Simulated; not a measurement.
## Pressure series in LiF

The parent structure is LiF in the rock salt structure (space group Fm-3m, No. 225).

```cif
data_F4Li4
_chemical_formula_sum 'F4 Li4'
_space_group_name_H-M_alt 'Fm-3m'
_space_group_IT_number 225
_space_group_name_Hall '-F 4 2 3'
_cell_length_a 3.99020
_cell_length_b 3.99020
_cell_length_c 3.99020
_cell_angle_alpha 90.000
_cell_angle_beta 90.000
_cell_angle_gamma 90.000
loop_
_atom_site_label
_atom_site_type_symbol
_atom_site_symmetry_multiplicity
_atom_site_Wyckoff_symbol
_atom_site_fract_x
_atom_site_fract_y
_atom_site_fract_z
_atom_site_occupancy
F1 F 4 a 0.00000 0.00000 0.00000 1
Li1 Li 4 b 0.50000 0.50000 0.50000 1
```
(The calculation used a cell of 2 atoms; values per cell refer to that cell.)

Cell and atoms are relaxed at each pressure.

The values are results of plane-wave PAW DFT at the r2SCAN level (unnamed code 500 eV), no spin-orbit coupling, not measurements.

Notes on the quantities. enthalpy: H = E + PV relative to the base's energy.

```tsv
case	lattice parameter a	enthalpy	band gap
base	3.990 Å	–	10.33 eV
pressure −2 GPa	4.027 Å	-0.10 eV/atom	10.07 eV
pressure −1 GPa	[?]	-0.05 eV/atom	[?]
pressure 0.9 GPa	3.975 Å	+0.04 eV/atom	10.44 eV
pressure 2.1 GPa	3.956 Å	+0.10 eV/atom	10.58 eV
pressure 4.5 GPa	3.922 Å	+0.22 eV/atom	10.85 eV
pressure 9 GPa	3.866 Å	+0.42 eV/atom	11.30 eV
pressure 15 GPa	3.804 Å	+0.69 eV/atom	11.84 eV
pressure 22.5 GPa	3.742 Å	+1.00 eV/atom	12.43 eV
pressure 30 GPa	3.689 Å	+1.30 eV/atom	12.97 eV
```

**Question.** Fill in the withheld entries from the trend.

**Answer.** 
- pressure −1 GPa, lattice parameter a: 4.008 Å
- pressure −1 GPa, band gap: 10.20 eV

Load acts through the strain it causes; cell and atoms are relaxed under it. No phonon test of stability was made. Competing high-pressure phases were not computed.
